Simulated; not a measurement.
# Bi2Te3, element substitutions

The reference is Bi₂Te₃ in the Bi2Te3 type structure (space group R-3m, No. 166; a = 4.396 Å, c = 31.389 Å (hexagonal axes)).

Each row replaces one element on all its sites; cell and atoms are relaxed.

The values are results of r2SCAN+rVV10/PAW, no SOC, earlier PAW set, not measurements.

```csv
variant,c/a ratio,band gap,lattice parameter a
base,7.141,0.68 eV,4.396 Å
Bi → As,7.336,0.30 eV,4.054 Å
Te → Sn,6.076,zero,4.427 Å
Te → In,6.065,zero,4.397 Å
```

Spin-orbit coupling, missing from the scalar runs, can matter with Bi and Te. Stability against distortions was not tested. As2Te3 in this structure is the known β phase, not the monoclinic α phase stable at ambient conditions. Sn3Bi2 and In3Bi2 are hypothetical phases in this structure.
